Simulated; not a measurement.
How the cohesive energy of cubic perovskite CsCdF3 moves with the method

No measured value is used here.

| level (code) | value (eV/atom) | cell (Å³/atom) |
|---|---|---|
| LDA | 4.14 | 16.81 |
| PBE | 3.43 | 18.89 |
| PBEsol | … | 17.76 |
| HSE06 | 3.34 | 18.30 |
| PBE0 | 3.35 | 18.26 |

Question: Complete the blanks.

Answer: 
- PBEsol, value (eV/atom): 3.66

Density-functional levels without +SOC have no spin–orbit coupling, which shifts binding energies of heavy elements. LDA, PBE, PBEsol, HSE06, PBE0: the relaxation could not lower the start's symmetry, so the cell can be a saddle point above a distorted one. Each level is taken at its own relaxed cell. Cutoffs and k meshes differ between the levels. The program's density-functional and Hartree–Fock values are scalar-relativistic unless marked +SOC, with PAW data made under PBE.
